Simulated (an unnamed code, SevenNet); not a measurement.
**Ladder of methods for the enthalpy of formation of AlB2-type HfB2**

Reference value: -1.136 ± 0.03 eV/atom (measured, 298 K, copied from a table, unchecked, no zero-point or thermal correction; as tabulated in Wang et al. (2021), doi:10.1038/s41598-021-94550-5).

```json
[
 {"level (code)": "SevenNet-l3i5 (SevenNet)", "value (eV/atom)": "-1.012"},
 {"level (code)": "LDA (unnamed code)", "value (eV/atom)": "-1.097"},
 {"level (code)": "PBE (unnamed code)", "value (eV/atom)": "-1.008"},
 {"level (code)": "PBE-D3(BJ) (unnamed code)", "value (eV/atom)": "[?]"},
 {"level (code)": "PBE-D4 (unnamed code)", "value (eV/atom)": "-1.097"},
 {"level (code)": "r²SCAN (unnamed code)", "value (eV/atom)": "-1.070"},
 {"level (code)": "HSE06 (unnamed code)", "value (eV/atom)": "[?]"}
]
```

**Question.** What belongs in the gaps?

**Answer.** 
- PBE-D3(BJ) (unnamed code), value (eV/atom): -1.083
- HSE06 (unnamed code), value (eV/atom): -1.089

Differences against the reference: SevenNet-l3i5 +0.124 eV/atom, LDA +0.039 eV/atom, PBE +0.128 eV/atom, PBE-D3(BJ) +0.053 eV/atom, PBE-D4 +0.039 eV/atom, r²SCAN +0.066 eV/atom, HSE06 +0.047 eV/atom.

Leaving aside SevenNet-l3i5, which can be fitted to such values or carry a doubt: Nearest, and too close to rank with a margin of 0.050 eV/atom (twice that across the reference) picked here for doubts on the reference and the settings, and for temperature and zero-point motion: LDA (+0.039 eV/atom), PBE-D4 (+0.039 eV/atom), HSE06 (+0.047 eV/atom), PBE-D3(BJ) (+0.053 eV/atom), r²SCAN (+0.066 eV/atom). PBE (+0.128 eV/atom) misses by most. Within 0.2 eV/atom: LDA, PBE, PBE-D3(BJ), PBE-D4, r²SCAN, HSE06. Of the first-principles levels, DFT without exact exchange (LDA, PBE, PBE-D3(BJ), PBE-D4, r²SCAN) would do here.

The measured value isn't corrected to a static lattice, so vibrations enter the comparison.  Density-functional levels without +SOC have no spin–orbit coupling, which shifts binding energies of heavy elements. SevenNet-l3i5, LDA, PBE, PBE-D3(BJ), PBE-D4, r²SCAN, HSE06: an element's reference phase differs from the standard state of thermochemical tables. HSE06: hybrids on metals are sensitive to the k mesh and can open a false gap. Each level is taken at its own relaxed cell, except that HSE06's boron reference is a single-point energy, not relaxed under HSE06. The unnamed code's density-functional and Hartree–Fock values are scalar-relativistic unless marked +SOC, with PAW data made under PBE.

Machine-learned potentials (SevenNet-l3i5) are trained on DFT data, which may include these solids.

Differences are worked out from the printed values.
